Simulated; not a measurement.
A 64-atom cell of Li on the Zn site in zinc-blende ZnS, charge −1, off equilibrium (a step of a relaxation). Level of theory: PBE, PAW (plane waves to 420 eV). 2×2×2 shifted k-points, no spin polarisation. The relaxation began from host sites, with small random moves. Other starts of this defect can end lower.

```
64
Lattice="10.887 0.000 0.000 0.000 0.000 -10.887 0.000 10.887 0.000" Properties=species:S:1:pos:R:3 pbc="T T T"
Li     0.030    -0.042    -0.030
Zn    -0.006     2.758    -2.675
Zn     2.669     2.742     0.021
Zn     2.767    -0.004    -2.682
S      1.354     4.081    -1.356
S      1.355     1.367    -4.085
S      4.079     1.354    -1.365
S      4.080     4.074    -4.082
Zn    -0.001     5.437    -0.006
Zn    -0.043     8.162    -2.763
Zn     2.699     8.111    -0.008
Zn     2.720     5.445    -2.713
S      1.394     9.569    -1.387
S      1.357     6.796    -4.083
S      4.085     6.811    -1.367
S      4.079     9.519    -4.087
Zn     0.000     0.000    -5.453
Zn     0.050     2.735    -8.135
Zn     2.716     2.715    -5.442
Zn     2.777     0.018    -8.151
S      1.363     4.091    -6.808
S      1.401     1.402    -9.545
S      4.081     1.355    -6.811
S      4.086     4.090    -9.522
Zn    -0.004     5.444    -5.452
Zn     0.042     8.207    -8.176
Zn     2.716     8.159    -5.446
Zn     2.730     5.443    -8.162
S      1.353     9.527    -6.808
S      1.361     6.803    -9.517
S      4.090     6.799    -6.803
S      4.080     9.534    -9.523
Zn     5.444     0.002    -0.009
Zn     5.451     2.724    -2.718
Zn     8.192     2.760    -0.038
Zn     8.149     0.046    -2.757
S      6.801     4.076    -1.356
S      6.800     1.354    -4.079
S      9.501     1.401    -1.325
S      9.526     4.076    -4.088
Zn     5.444     5.438    -0.007
Zn     5.437     8.159    -2.719
Zn     8.168     8.106    -0.004
Zn     8.168     5.438    -2.716
S      6.800     9.533    -1.366
S      6.810     6.798    -4.085
S      9.534     6.809    -1.361
S      9.520     9.521    -4.079
Zn     5.438     0.007    -5.442
Zn     5.450     2.728    -8.167
Zn     8.160     2.723    -5.437
Zn     8.128     0.047    -8.170
S      6.812     4.086    -6.801
S      6.805     1.355    -9.533
S      9.520     1.355    -6.804
S      9.521     4.075    -9.528
Zn     5.436     5.446    -5.439
Zn     5.436     8.166    -8.161
Zn     8.159     8.162    -5.438
Zn     8.163     5.447    -8.158
S      6.804     9.535    -6.802
S      6.805     6.814    -9.526
S      9.529     6.801    -6.797
S      9.551     9.545    -9.475
```

Problem. Which atoms (counted from 1) feel the largest forces, and how much energy is released by the end of this relaxation?

Solution. 
```csv
atom,Fx,Fy,Fz,size (eV/Å)
Zn43,0.27,0.74,0.35,0.86
S13,-0.07,-0.81,-0.11,0.82
Zn10,0.57,0.32,0.43,0.79
```
Relaxation lowers the energy by 0.38 eV.
